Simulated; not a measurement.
## SrZrO3: response to strain

Start from SrZrO$_{3}$ (space group P4mm, No. 99; a = 4.111 Å, c = 4.192 Å; a cell from a computed database, its experimental status unchecked). Axes: x, y, z lie along a, b, c of the conventional cell.

Strains are applied to the cell and any free atomic positions relax; under biaxial strain the out-of-plane vector relaxes too; under stress the whole cell relaxes.

Level of theory: PBEsol (PAW, scalar-relativistic without spin-orbit coupling).

Notes on the quantities. energy relative to the base: free energy F.

| change | width of the top valence band | band gap | shortest interatomic distance | energy relative to the base | smallest direct gap |
|---|---|---|---|---|---|
| base | 0.84 eV | 3.35 eV | 2.004 Å | 0 meV/atom | 3.64 eV |
| biaxial strain +0.44 %, plane normal [001], relaxed out of plane | 0.86 eV | 3.31 eV | 2.006 Å | +0.5 meV/atom | 3.59 eV |
| isotropic strain +2.91 % | 0.84 eV | 3.14 eV | 2.004 Å | +43 meV/atom | 3.58 eV |
| uniaxial stress, 1 GPa compression along z | 0.86 eV | 3.33 eV | 2.003 Å | +0.2 meV/atom | 3.60 eV |

Semilocal Kohn–Sham gaps tend to fall short of experiment. Beyond what the load breaks, stability against distortions was not tested.
